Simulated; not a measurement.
Defect migration in RbAlF4 (P4/mbm): F vacancy, charge state +1. Level of theory: PBE, PAW (plane waves to 420 eV).

96-site cell at the relaxed PBE lattice, the Γ point alone, smearing 0.01 eV, spin-restricted, no finite-size correction. Static, classical nuclei. The charge state is imposed; whether it is stable for some Fermi level was not computed. Forms of the defect that were not tried may lie lower. The start lies 0.081 eV above the lowest site run (PBE).

Barriers: single points on a 2×2×2 k-point mesh shifted by half a step at the bands' geometries.

The step: a nearby F atom hops onto the vacant site (strongly reconstructed ends). Atoms about the jump, Cartesian Å from the middle of the jump, before and after:

```csv
atom,x0,y0,z0,x1,y1,z1
F1,-1.09,-1.10,-0.01,1.09,1.10,0.01
Al2,-2.60,0.01,0.01,-2.72,0.08,0.09
Al3,-0.07,2.71,0.10,-0.01,2.60,0.02
F4,-1.49,1.54,0.08,-1.54,1.49,0.04
F5,0.54,1.95,-1.33,0.00,2.59,-1.76
F6,-2.58,0.04,-1.76,-1.99,-0.53,-1.35
F7,-2.60,0.00,1.79,-2.60,0.05,1.81
F8,-0.01,2.61,1.82,-0.03,2.60,1.79
F9,1.54,-1.49,-0.04,1.49,-1.54,-0.08
```

Problem. Predict the transition state.

Solution. 
| atom | x | y | z |
|---|---|---|---|
| F1 | -0.42 | 0.42 | 0.00 |
| Al2 | -2.55 | 0.28 | 0.00 |
| Al3 | -0.28 | 2.55 | 0.00 |
| F4 | -2.06 | 2.06 | 0.01 |
| F5 | -0.06 | 2.43 | -1.73 |
| F6 | -2.43 | 0.06 | -1.73 |
| F7 | -2.44 | 0.05 | 1.73 |
| F8 | -0.05 | 2.44 | 1.73 |
| F9 | 1.70 | -1.70 | -0.01 |
It lies 1.55 eV above the start and 1.55 eV above the end. The check of the saddle point's order was inconclusive, and it lies on a symmetry element of the cell, where a band can be held.
